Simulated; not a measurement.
Base system: AlN in the zinc blende structure (space group F-43m, No. 216; a = 4.403 Å).

Structures relaxed with PBE (PAW, no spin-orbit coupling).

Base:

Simulated powder pattern, Cu Kα1, λ = 1.54056 Å (kinematic, ideal powder, no thermal factors, no anomalous dispersion; the 14 strongest lines at most, above 2 %, up to 2θ = 90°):

```json
[
 {"2θ (°)": "35.28", "I/Imax (%)": "100", "hkl": "(111)"},
 {"2θ (°)": "40.96", "I/Imax (%)": "11", "hkl": "(200)"},
 {"2θ (°)": "59.31", "I/Imax (%)": "50", "hkl": "(220)"},
 {"2θ (°)": "70.93", "I/Imax (%)": "33", "hkl": "(311)"},
 {"2θ (°)": "74.60", "I/Imax (%)": "3.5", "hkl": "(222)"},
 {"2θ (°)": "88.81", "I/Imax (%)": "7.3", "hkl": "(400)"}
]
```

It is then changed as follows: an isotropic linear strain of −2.50 %; the atoms relax in the strained cell.

**Question.** Where do the lines fall after the change?

**Answer.** 
Simulated powder pattern, Cu Kα1, λ = 1.54056 Å (kinematic, ideal powder, no thermal factors, no anomalous dispersion; the 14 strongest lines at most, above 2 %, up to 2θ = 90°):

```json
[
 {"2θ (°)": "36.21", "d (Å)": "2.479", "I/Imax (%)": "100", "hkl": "(111)"},
 {"2θ (°)": "42.06", "d (Å)": "2.147", "I/Imax (%)": "11", "hkl": "(200)"},
 {"2θ (°)": "60.99", "d (Å)": "1.518", "I/Imax (%)": "49", "hkl": "(220)"},
 {"2θ (°)": "73.04", "d (Å)": "1.294", "I/Imax (%)": "33", "hkl": "(311)"},
 {"2θ (°)": "76.86", "d (Å)": "1.239", "I/Imax (%)": "3.5", "hkl": "(222)"}
]
```

The indices refer to the base's conventional cell; one index is shown for lines that coincide.

Whether these cells are dynamically stable was not tested. This is not the structure that AlN has at room temperature and ambient pressure.
